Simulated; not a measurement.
**(Al,Ga,In)As: Al$_{4}$GaIn$_{3}$As$_{8}$**

A 16-atom cell of (Al,Ga,In)As started in the zinc blende structure, site fractions Al 0.500, Ga 0.125, In 0.375, short-range order -0.12 among the nearest mixed sites of the first mixed sublattice (0 is random, a negative value favours unlike neighbours), space group Cm at the end.

The mixing enthalpy is taken against the end members in the zinc blende type, relaxed in the same cell and mesh.

Levels used, each named beside its values: PBE (plane waves to 420 eV, PAW); HSE06 (plane waves to 420 eV, PAW). Geometries and values that name no level are of the first. Scalar-relativistic, without spin–orbit coupling; PBE gaps are too small against experiment. Its k-point mesh 4×4×4, Fermi–Dirac width 0.01 eV. HSE06 ran on meshes of its own (3×3×3); its edges and gaps are taken over the mesh and over extra points off it, mostly where PBE has its edges.

- volume per atom: 25.67 Å³
- Al–As bonds (within 1.22 times the sum of covalent radii): 2.508 Å on average, from 2.445 to 2.553 (16)
- As–In bonds (within 1.22 times the sum of covalent radii): 2.630 Å on average, from 2.605 to 2.655 (12)
- As–Ga bonds (within 1.22 times the sum of covalent radii): 2.530 Å on average, from 2.494 to 2.566 (4)
- mixing enthalpy per site of the mixed sublattice: 50 meV
- departure of the mean lattice parameter from Vegard's line: under 0.15 %, inside the noise of the relaxations
- PBE gap over the mesh and listed points off it: 0.40 eV
- HSE06 gap (3×3×3 mesh): 1.14 eV

```xyz
16
Lattice="-0.0053 5.9011 5.9059 5.8946 0.0011 5.8994 5.8957 5.8957 0.0000" Properties=species:S:1:pos:R:3 pbc="T T T"
In     0.0081    -0.0081     0.0010
Al     2.9509     2.9448     0.0009
In     2.9473    -0.0046     2.9403
In     5.9004     2.9484     2.9403
Al    -0.0007     2.9518     2.9541
Al     2.9439     5.8964     2.9541
Al     2.9384     2.9574     5.9054
Ga     5.8959     5.8956     5.9036
As     1.4728     1.6065     1.4749
As     4.2893     4.4229     1.4749
As     4.3507     1.5450     4.4951
As     7.3757     4.4157     4.5467
As     1.5319     4.3638     4.3664
As     4.4143     7.3772     4.4231
As     4.4733     4.3586     7.3229
As     7.4329     7.3182     7.3229
```
